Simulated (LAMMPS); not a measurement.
Dislocation glide with the stress varied; first case: a periodic row of edge dislocations in Cu (fcc), 140 Å apart on the (111) plane, under a shear stress of 50 MPa at 300 K (19620 atoms).

All values are model results, not measurements: classical MD, pair style eam/alloy, file Cu_mishin1.eam.alloy, run in LAMMPS.

```csv
stress (MPa),speed,drag
50,740 ± 11 m/s,1.7e-5 Pa s
100,1382 ± 4 m/s,1.9e-5 Pa s
200,1523 ± 6 m/s,3.4e-5 Pa s
```

Caution (rows 100; 200): at such speeds drag grows with speed, so τ b / v is not the low-speed coefficient.

The ± values are statistical; the model's systematic error is not in them.
